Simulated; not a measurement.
YCo3B2 (space group P6/mmm, No. 191; non-magnetic)

```cif
data_B2Co3Y
_chemical_formula_sum 'Y1 Co3 B2'
_space_group_name_H-M_alt 'P6/mmm'
_space_group_IT_number 191
_space_group_name_Hall '-P 6 2'
_cell_length_a 4.94696
_cell_length_b 4.94696
_cell_length_c 2.98029
_cell_angle_alpha 90.000
_cell_angle_beta 90.000
_cell_angle_gamma 120.000
loop_
_atom_site_label
_atom_site_type_symbol
_atom_site_symmetry_multiplicity
_atom_site_Wyckoff_symbol
_atom_site_fract_x
_atom_site_fract_y
_atom_site_fract_z
_atom_site_occupancy
Y1 Y 1 a 0.00000 0.00000 0.00000 1
Co1 Co 3 g 0.50000 0.50000 0.50000 1
B1 B 2 c 0.33333 0.66667 0.00000 1
```

Calculations: PBEsol (PAW; 420 eV plane waves; no spin-orbit coupling). Γ-centred 11×11×16 mesh, Fermi–Dirac width 0.05 eV.

The volume per atom is 10.53 Å³ and the density is 7.55 g/cm³. The band gap comes out as zero and the total energy is -3230.455 eV/atom (σ→0; compares only within this code and set-up).

No phonon test of stability was made. Starting moments died away, wholly or in part, for the base; another magnetic solution may exist. The final runs are not spin-polarised.
